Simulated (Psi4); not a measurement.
Psi4 1.11, HF/def2-svp: In2(mu-NH2)2(Cl)4 ([NH2][In]([Cl])[Cl].[NH2][In]([Cl])[Cl]), 12 atoms. The geometry is a generated start, not checked to be a minimum at this level.

```json
{
 "task": "energy",
 "method": "scf",
 "basis": "def2-svp",
 "memory": "3 GB",
 "maxiter": "100",
 "keys_of_the_molecule_block": "symmetry c1",
 "scf_type": "df (default)",
 "diis_max_vecs": "10 (default)",
 "e_convergence": "1e-06 (default)",
 "d_convergence": "1e-06 (default)",
 "effective_core_potentials": "those of the basis set, past Kr",
 "basis_functions": "172"
}
```

```xyz
12

In     1.6064     0.0115    -0.0091
In    -1.5973    -0.0210    -0.1872
N     -0.0157     1.5222     0.0184
H      0.0139     2.2093    -0.7319
H     -0.0491     2.0418     0.8938
Cl     2.6500     0.1406     2.0037
Cl     2.4793    -0.1008    -2.0986
N      0.0033    -1.5123     0.1805
H     -0.0407    -1.9147     1.1146
H      0.0454    -2.2874    -0.4771
Cl    -2.9078     0.0194     1.6666
Cl    -2.1879    -0.1086    -2.3736
```

With the defaults (damping_percentage = 0, level_shift = 0, level_shift_cutoff = 0.01, soscf = false, soscf_start_convergence = 0.01, scf_initial_accelerator = adiis, guess = auto, which took SAD, diis = true) it converges in 8 SCF iterations. One run each on 2 threads, with these changes:
- soscf = true
- scf_initial_accelerator = ediis
- guess = gwh
- soscf = true, soscf_start_convergence = 0.1
- damping_percentage = 60
- level_shift = 0.5, level_shift_cutoff = 0.001
- guess = modhuckel
- scf_initial_accelerator = none
- damping_percentage = 60, scf_initial_accelerator = none, diis = false

**Question.** Name the settings that don't reach the solution of the defaults.

**Answer.** No convergence: damping_percentage = 60 (the run ends without SCF convergence in 100 iterations). The rest reach the solution of the defaults.

| setting | SCF iterations | JK calls | end |
|---|---|---|---|
| soscf = true, soscf_start_convergence = 0.1 | 5 | 16 | same solution |
| soscf = true | 5 | 16 | same solution |
| the defaults | 8 | 9 | same solution |
| level_shift = 0.5, level_shift_cutoff = 0.001 | 8 | 9 | same solution |
| scf_initial_accelerator = ediis | 8 | 9 | same solution |
| scf_initial_accelerator = none | 8 | 9 | same solution |
| guess = modhuckel | 11 | 33 | same solution |
| guess = gwh | 15 | 15 | same solution |
| damping_percentage = 60, scf_initial_accelerator = none, diis = false | 37 | 38 | same solution |
| damping_percentage = 60 | 100 | 101 | no convergence |

An SOSCF iteration holds several JK calls; a Hückel guess adds calls on atoms.
